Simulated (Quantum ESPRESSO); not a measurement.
**One base run on the (001) slab of Bi2Se3 (cut from a parent of space group no. 166; 15 atoms in the cell) and variants with one or more settings moved**

```
CELL_PARAMETERS angstrom
      4.20436     0.00000     0.00000
     -2.10218     3.64108     0.00000
      0.00000     0.00000    36.99260
ATOMIC_POSITIONS crystal
  Bi 0.66667 0.33333 0.55267
  Bi 0.66667 0.33333 0.71701
  Bi 0.33333 0.66667 0.82236
  Bi 0.33333 0.66667 0.17764
  Bi 0.00000 0.00000 0.28299
  Bi 0.00000 0.00000 0.44733
  Se 0.00000 0.00000 0.76968
  Se 0.33333 0.66667 0.67452
  Se 0.00000 0.00000 0.59516
  Se 0.66667 0.33333 0.23032
  Se 0.00000 0.00000 0.13516
  Se 0.66667 0.33333 0.86484
  Se 0.33333 0.66667 0.50000
  Se 0.66667 0.33333 0.40484
  Se 0.33333 0.66667 0.32548
```

Base run A: PBE, GBRV 1.5 ultrasoft (PBE) pseudopotentials (Quantum ESPRESSO), self-consistent single point.

Its settings: ecutwfc = 40 Ry; ecutrho = 200 Ry; occupations = smearing; smearing = cold; degauss = 0.0099958 Ry; potentials = {Bi: bi_pbe_v1.uspp.F.UPF, Se: se_pbe_v1.uspp.F.UPF}; K_POINTS = automatic 5 5 1 0 0 0; conv_thr = 1e-10 Ry; mixing_beta = 0.2.

The starting cell comes from a database of computed structures (which also holds hypothetical and non-ambient phases and stackings), without a prior relaxation at this level. The slab is cut from that crystal, and its faces are unrelaxed. Its lattice was rescaled in the plane by a random factor within 2.5 % of one. Spin-orbit coupling is off. Spin polarisation is off, though cut faces can carry moments; a gap of a slab can lie between surface states.

ΔF is the free energy per atom less that of run A. 

Runs G, H sample the zone with one k-point, far too few for so small a cell.

Runs:
- B: degauss: 0.0099958 Ry → 0.02205 Ry
- C: K_POINTS: automatic 5 5 1 0 0 0 → automatic 4 4 1 1 1 0
- D: nbnd: default → 74
- E: ecutwfc: 40 Ry → 28 Ry; ecutrho: 200 Ry → 140 Ry
- F: vacuum of 18 angstrom (first run: 10 Å); tstress: true → default; tefield: default → true; dipfield: default → true; edir: default → 3; emaxpos: default → 0.97; eopreg: default → 0.05; and 1 further keys
- G: K_POINTS: automatic 5 5 1 0 0 0 → automatic 1 1 1 0 0 0
- H: K_POINTS: automatic 5 5 1 0 0 0 → gamma
- I: mixing_mode: default → local-TF
- J: conv_thr: 1e-10 Ry → default

```csv
run,ΔF (meV/atom),largest force (eV/Å),k-points
A,0.00,0.122,5
B,5.2,0.099,5
C,1.44,0.108,6
D,0.00,0.122,5
E,14.2,0.119,5
F,-0.13,0.121,13
G,3367.2,0.679,1
H,3367.2,0.679,1
I,0.00,0.122,5
J,0.00,0.122,5
```

Run B against A: The free energy goes up by 5.2 meV/atom and the largest force goes from 0.122 to 0.099 eV/Å.

Run I against A: The free energy hardly moves (within 1 meV/atom), the largest force stays at 0.122 eV/Å and the gap on the mesh stays at 0.541 eV.
